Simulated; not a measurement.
System: rutile NbO2 (high-temperature phase). Method: r²SCAN-D4 (PAW).

Numerical settings: plane-wave cutoff 560 eV, 12×12×18 k mesh (along the axes of the cell as run), Fermi–Dirac smearing 0.05 eV, no spin polarisation, scalar-relativistic PAW data made under PBE.

Shape and atoms are relaxed at each volume.

Pressure at four volumes; x = ln(V/11.716 Å³). One pressure is withheld.

| V (Å³/atom) | x | P (GPa) |
|---|---|---|
| 11.248 | -0.0408 | 11.59 |
| 11.716 | 0.0000 | 0.00 |
| 11.951 | 0.0199 | -4.91 |
| 12.185 | 0.0393 | ? |

Task: Pass a parabola P(x) through the three rows shown, estimate the bulk modulus and its pressure derivative near zero pressure, and predict the withheld pressure.

Result: Slopes between the rows: (0.00 − (11.59))/(0.0000 − (-0.0408)) = -284.07 and (-4.91 − (0.00))/(0.0199 − (0.0000)) = -246.73 GPa. Their difference over the span 0.0607 is c = 37.34/0.0607 = 615.2 GPa, so P(x) = 11.59 + (-284.07)(x − (-0.0408)) + 615.2 (x − (-0.0408))(x − (0.0000)). At the middle row B = −dP/dx = −[-284.07 + 615.2 × 0.0408] = 259.0 GPa, and B′ = dB/dP = 2c/B = 4.8. At x = 0.0393 the parabola gives -9.23 GPa; the run gives -9.31 GPa. The Birch–Murnaghan fit to the energies at all volumes has B0 = 259 GPa and B′ = 4.5.

Note: the run has no spin polarisation, so it can have missed a magnetic state; symmetry holds this phase in the static calculation, where it need not be a minimum; held by symmetry at 0 K, a high-temperature phase can be a saddle point; the bulk modulus comes from volumes at which shape and atoms were relaxed; functionals without U or exact exchange can leave correlated insulators metallic, so the missing gap need not be real.
